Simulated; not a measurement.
For Hg₃S₂F₂ (I2₁3, No. 199; start COD 1528807), PBEsol (PAW) gives:

* **lattice constant a**: 8.134 Å
* **cohesive energy**: 2.39 eV/atom
* **band gap**: 1.94 eV

What does r²SCAN (plane waves, PAW) give for the same quantities?


- lattice constant a: 8.182 Å (goes up by 0.6 %)
- cohesive energy: 2.19 eV/atom (falls by 0.20 eV/atom)
- band gap: 2.42 eV (rises by 0.48 eV)

Changes are worked out from the printed values.

Unless a cell is named, each level is at its own relaxed cell (PBEsol 19.22, r²SCAN 19.56 Å³/atom).

Levels without +SOC leave out spin–orbit coupling, which shifts energies and cells of such heavy elements.

Spin–orbit coupling is included only where a level's name says +SOC; with heavier elements it mostly lowers gaps and can invert bands. Density-functional gaps are differences of (generalised) Kohn–Sham levels.

Caveats: the relaxation could not lower the start's symmetry, so the cell can be a saddle point above a distorted one (PBEsol, r²SCAN). The program's density-functional and Hartree–Fock values are scalar-relativistic unless marked +SOC, with PAW data made under PBE.
